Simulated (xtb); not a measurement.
xtb 6.7.1, GFN1-xTB: Ca(Cl)(fmdH)(dme) (C[O]1CC[O](C)->[Ca]<-12([Cl])[NH]C=[NH]->2), 24 atoms. The geometry is a generated start, not checked to be a minimum at this level.

| Quantity | Result |
|---|---|
| run flags | --grad |
| method | GFN1-xTB |
| --acc | 1 (default) |
| --etemp (K) | 300 (default) |
| basis functions | 82 |
| valence electrons | 64 |

```xyz
24

Ca    -0.2192     0.4152     1.4024
Cl     1.7464     0.1100     2.8270
C     -2.5174     1.4979     1.3522
N     -2.3916     0.2426     1.6703
N     -1.4725     2.1901     0.9994
H     -3.5136     1.9719     1.3648
H     -3.2642    -0.1945     1.9397
H     -1.6891     3.1554     0.7800
C      1.3378     1.8375    -1.2618
O      1.1312     0.6944    -0.4714
C      1.6430    -0.4856    -1.0396
C      1.4054    -1.6006    -0.0211
O      0.0596    -1.6555     0.3893
C     -0.8097    -2.2770    -0.5282
H      0.9353     2.6776    -0.6973
H      0.8126     1.7554    -2.2242
H      2.4069     1.9985    -1.4502
H      2.7243    -0.3910    -1.2284
H      1.1359    -0.6966    -1.9992
H      1.9629    -1.3504     0.8873
H      1.7333    -2.5688    -0.4250
H     -0.8747    -1.7305    -1.4773
H     -1.7939    -2.2878    -0.0614
H     -0.4884    -3.3083    -0.7272
```

One run each on 1 thread. Values of broydamp tried: 0.02, 0.05, 0.1, 0.2, 0.4 (default), 0.6, 0.8, 1.

Problem. How does the count of SCC iterations change with broydamp, and where is it least?

Solution. Fewest SCC iterations, within one of each other: 0.4 (default) with 11, 0.6 with 12. The count rises to 23 at 0.02. All converge to one solution.

```json
[
 {"broydamp": "0.02", "SCC iterations": "23", "end": "same solution"},
 {"broydamp": "0.05", "SCC iterations": "17", "end": "same solution"},
 {"broydamp": "0.1", "SCC iterations": "16", "end": "same solution"},
 {"broydamp": "0.2", "SCC iterations": "13", "end": "same solution"},
 {"broydamp": "0.4 (default)", "SCC iterations": "11", "end": "same solution"},
 {"broydamp": "0.6", "SCC iterations": "12", "end": "same solution"},
 {"broydamp": "0.8", "SCC iterations": "13", "end": "same solution"},
 {"broydamp": "1", "SCC iterations": "14", "end": "same solution"}
]
```
